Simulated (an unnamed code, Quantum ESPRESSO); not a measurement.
**Code comparison for AlN (F-43m, 2 atoms in the cell)**

Zone-centre phonon calculation.

```xyz
2
Lattice="0.0000 2.1938 2.1938 2.1938 0.0000 2.1938 2.1938 2.1938 0.0000" Properties=species:S:1:pos:R:3 pbc="T T T"
Al     0.0000     0.0000     0.0000
N      3.2907     3.2907     3.2907
```

Shared settings, as the unnamed code writes them: kpoints.mp_grid.grid = 9 9 9; scf.occupations.method = fermi_dirac; scf.occupations.width = 0.0037 Ry. Potentials and cutoffs stand in the table.

| code | model | highest zone-centre frequency, without LO-TO term (cm⁻¹) | cutoff |
|---|---|---|---|
| unnamed code | PBE, default PAW files | 644 | 30.9 Ry |
| Quantum ESPRESSO | PBE, PseudoDojo standard norm-conserving (PBE) pseudopotentials | 651 | 85 Ry |

The spread over the programs that give each value: highest zone-centre frequency, without LO-TO term within 7.0 cm⁻¹.

The starting cell comes from a database of computed structures (which also holds hypothetical and non-ambient phases and stackings), without a prior relaxation at this level. Its lattice was rescaled by a random factor within 2.5 % of one.

Keys are those of the unnamed code.
